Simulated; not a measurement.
**How far PBE and r2SCAN part for MgSe, Se → C**

Take MgSe in the rock salt structure (space group Fm-3m, No. 225; a = 5.508 Å) as the base.

(Cell as relaxed with PBE.)

Levels (PAW): PBE (420 eV, spin-orbit coupling left out); r2SCAN (500 eV, no SOC).

Each level relaxes its own structure.

```
base                      PBE    r2SCAN
-------------------  --------  --------
volume per atom      20.89 Å³  20.48 Å³
lattice parameter a   5.508 Å   5.472 Å
band gap              1.77 eV   2.48 eV
```

It is then changed as follows: full substitution Se → C, then cell and atoms are relaxed.

```json
[
 {"quantity": "shortest interatomic distance", "PBE": "2.311 Å", "r2SCAN": "2.298 Å"},
 {"quantity": "band gap", "PBE": "zero", "r2SCAN": "zero"}
]
```

PBE's shortest interatomic distance lies 0.013 Å above r2SCAN's (0.6 %); the two agree on the band gap. Neither level is exact; r2SCAN is the comparison here, not a measurement.

No phonon test of stability was made. As relaxed here, MgC is a hypothetical phase, not in the database extracts checked. All final runs are without spin polarisation.
